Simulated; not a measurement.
# KNbO3, response to strain

Consider KNbO₃ in the cubic perovskite structure (space group Pm-3m, No. 221; a = 4.027 Å). Axes: x, y, z lie along the cube axes.

Strains are applied to the cell and any free atomic positions relax; under biaxial strain the out-of-plane vector relaxes too.

Calculations: plane-wave PAW DFT at the PBE level (unnamed code 420 eV), spin-orbit coupling left out, earlier PAW set.

```json
[
 {"case": "base", "gap character": "indirect, R → Γ", "band gap": "1.53 eV", "shortest interatomic distance": "201.3 pm"},
 {"case": "biaxial strain −0.99 %, plane normal [001], relaxed out of plane", "gap character": "indirect, A → Γ", "band gap": "1.56 eV", "shortest interatomic distance": "199.3 pm"},
 {"case": "biaxial strain +0.66 %, plane normal [001], relaxed out of plane", "gap character": "indirect, A → Γ", "band gap": "1.50 eV", "shortest interatomic distance": "200.8 pm"},
 {"case": "biaxial strain +1.98 %, plane normal [001], relaxed out of plane", "gap character": "indirect, A → Γ", "band gap": "1.43 eV", "shortest interatomic distance": "199.9 pm"},
 {"case": "biaxial strain +1.19 %, plane normal [110], relaxed out of plane", "gap character": "indirect, T → Γ", "band gap": "1.46 eV", "shortest interatomic distance": "201.8 pm"},
 {"case": "isotropic strain −1.17 %", "gap character": "indirect, R → Γ", "band gap": "1.61 eV", "shortest interatomic distance": "199.0 pm"},
 {"case": "isotropic strain +1.50 %", "gap character": "indirect, R → Γ", "band gap": "1.44 eV", "shortest interatomic distance": "204.4 pm"},
 {"case": "isotropic strain +5.32 %", "gap character": "indirect, R → Γ", "band gap": "?", "shortest interatomic distance": "212.0 pm"}
]
```

Problem. Complete the table.

Solution. 
- isotropic strain +5.32 %, band gap: 1.21 eV

No phonon test of stability was made. Many cubic perovskites are stable only at high temperature; tilts and polar distortions were not tested. This is not the structure that KNbO3 has at room temperature and ambient pressure. k-point labels follow each cell's own Brillouin zone.
